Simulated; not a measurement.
Start from HgF2 in the fluorite structure (space group Fm-3m, No. 225; a = 5.539 Å). Axes: x, y, z lie along the cube axes.

Level of theory: PBEsol, PAW, 420 eV (scalar-relativistic without spin-orbit coupling).

One thing is altered: the cell is compressed by 2.00 % along z with no lateral relaxation, atoms relaxed at fixed cell.

Task: Predict the stress tensor and what it implies for the stiffness.

Result: Stress of the strained cell less that of the base (GPa, compression positive):
```
   1.62    0.00    0.00
   0.00    1.62    0.00
   0.00    0.00    3.19
```

Then −Δσ_ii/ε with ε = -0.0200 gives secant stiffness values (nonlinear terms included at this strain): C33 ≈ 160 GPa, C13 ≈ 81 GPa and C23 ≈ 81 GPa.

No phonon test of stability was made.
